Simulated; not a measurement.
## Pressure series in Zn2SnO4

Base system: Zn₂SnO₄ in the spinel structure (space group Fd-3m, No. 227; a = 8.6367 Å; a hypothetical cation order with Sn on the tetrahedral and Zn on the octahedral sites; real Zn₂SnO₄ is an inverse spinel, with Zn on the tetrahedral sites and Zn and Sn sharing the octahedral ones).

Cell and atoms are relaxed at each pressure.

All numbers come from PBEsol, spin-orbit coupling left out.

Two rows of this table had their results exchanged by mistake.

| pressure | volume per atom (Å³) | shortest distance (Å) | band gap |
|---|---|---|---|
| pressure −2 GPa | 11.65 | 1.988 | 0.41 eV |
| pressure −1 GPa | 11.57 | 1.985 | 0.43 eV |
| pressure 0.3 GPa | 11.49 | 1.981 | 0.45 eV |
| pressure 0.7 GPa | 11.46 | 1.980 | 0.46 eV |
| pressure 1.5 GPa | 11.19 | 1.968 | 0.52 eV |
| pressure 3 GPa | 11.31 | 1.973 | 0.49 eV |
| pressure 5 GPa | 11.40 | 1.978 | 0.47 eV |
| pressure 7.5 GPa | 11.05 | 1.961 | 0.55 eV |
| pressure 10 GPa | 10.91 | 1.955 | 0.59 eV |

### Question
Which two?

### Answer
The rows for pressure 1.5 GPa and pressure 5 GPa: the volume has to fall steadily with pressure, so 11.40 Å³ belongs to pressure 1.5 GPa and 11.19 Å³ to pressure 5 GPa.

Load acts through the strain it causes; cell and atoms are relaxed under it. Whether these cells are dynamically stable was not tested. Competing high-pressure phases were not computed.
